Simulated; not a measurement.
A structure of Ir 3C with intrinsic stacking, 8 layers off equilibrium:

```xyz
8
Lattice="2.7377 0.0000 0.0000 -1.3688 2.3709 0.0000 0.0000 0.0000 17.8825" Properties=species:S:1:pos:R:3 pbc="T T T"
Ir     0.0000     0.0000     0.0000
Ir     0.0000     1.5806     2.2353
Ir     0.0000     3.1612     4.4706
Ir     0.0000     0.0000     6.7059
Ir     0.0000     1.5806     8.9413
Ir     0.0000     3.1612    11.1766
Ir     0.0000     0.0000    13.4119
Ir     0.0000     1.5806    15.6472
```

All values below come from PBE (plane waves to 420 eV, PAW). No spin–orbit coupling. Its k-point mesh 27×27×6, Fermi–Dirac width 0.1 eV.

**Question.** What forces act on the atoms (eV/Å, in the order given), and what is the pressure?

**Answer.** 
```
atom     Fx     Fy      Fz
----  -----  -----  ------
Ir1   0.000  0.000   0.212
Ir2   0.000  0.000   0.041
Ir3   0.000  0.000  -0.069
Ir4   0.000  0.000   0.007
Ir5   0.000  0.000  -0.007
Ir6   0.000  0.000   0.069
Ir7   0.000  0.000  -0.041
Ir8   0.000  0.000  -0.212
```

Pressure: 0.37 GPa.
